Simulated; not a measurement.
**Monolayer 1H MoSe2 under +2 % biaxial strain**

The numbers are results of PBE (plane waves to 420 eV, PAW), not measurements.

Slab: 3 atoms; k 12x12x1, smearing 0.025 eV, dipole-corrected; all atoms relaxed; start symmetry kept, larger cells not searched; no spin, no spin-orbit, no U.

The gap of the slab on its k-mesh is 1.26 eV and the highest filled level below the top vacuum level comes out as 5.42 eV. The energy released by relaxation comes out as 0.008 eV and the cost is around 40 core-seconds (rough).
